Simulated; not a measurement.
```xyz
28
Lattice="3.1302 0.0000 0.0000 -1.5651 2.7108 0.0000 0.0000 0.0000 35.8931" Properties=species:S:1:pos:R:3 pbc="T T T"
Al     0.0000     1.8072    -0.0467
N      0.0000     1.8072     1.8624
Al     1.5651     0.9036     2.4678
N      1.5651     0.9036     4.3755
Al     0.0000     1.8072     4.9807
N      0.0000     1.8072     6.8884
Al     1.5651     0.9036     7.4936
N      1.5651     0.9036     9.4013
Al     0.0000     1.8072    10.0066
N      0.0000     1.8072    11.9142
Al     1.5651     0.9036    12.5195
N      1.5651     0.9036    14.4272
Al     0.0000     1.8072    15.0325
N      0.0000     1.8072    16.9402
Al     1.5651     0.9036    17.5456
N      1.5651     0.9036    19.4533
Al     0.0000     1.8072    20.0565
N      0.0000     1.8072    21.9637
Ga     1.5651     0.9036    22.6520
N      1.5651     0.9036    24.6267
Ga     0.0000     1.8072    25.3043
N      0.0000     1.8072    27.2801
Ga     1.5651     0.9036    27.9579
N      1.5651     0.9036    29.9338
Ga     0.0000     1.8072    30.6114
N      0.0000     1.8072    32.5872
Ga     1.5651     0.9036    33.2680
N      1.5651     0.9036    35.2513
```

Methods: PBE (plane waves to 420 eV, PAW); HSE06 (plane waves to 420 eV, PAW). Geometries and values that name no level are of the first. Scalar-relativistic, without spin–orbit coupling; PBE gaps are too small against experiment. Its k-point mesh 9×9×1, Fermi–Dirac width 0.01 eV. HSE06 ran on meshes of its own (9×9×4); its edges and gaps are taken over the mesh and over extra points off it, mostly where PBE has its edges.

**Question.** This cell holds two materials in layers. Name them, and give its gap and band alignment.

**Answer.** A (0001) superlattice of 9 layers of AlN and 5 of GaN (both in the wurtzite type), in-plane lattice that of AlN; the cell holds Al9N14Ga5. Offsets are the edge of GaN less that of AlN.
* **strain of bulk GaN held on this lattice, in plane and along the normal**: -2.73 %, then +1.25 %
* **PBE gap of the superlattice over the mesh and listed points off it**: 2.12 eV
* **slope of the mean potential energy in AlN**: +3.5 MV/cm × e
* **slope of the mean potential energy in GaN**: -5.5 MV/cm × e
* **valence offset, GaN less AlN (PBE)**: +0.62 eV
* **conduction offset, GaN less AlN (PBE)**: -1.62 eV
* **alignment (PBE)**: type I (straddling)
* **valence offset, GaN less AlN (HSE06 edges on the PBE line-up)**: +0.70 eV
* **conduction offset, GaN less AlN (HSE06 edges on the PBE line-up)**: -1.62 eV
* **alignment (HSE06 edges on the PBE line-up)**: type I (straddling)
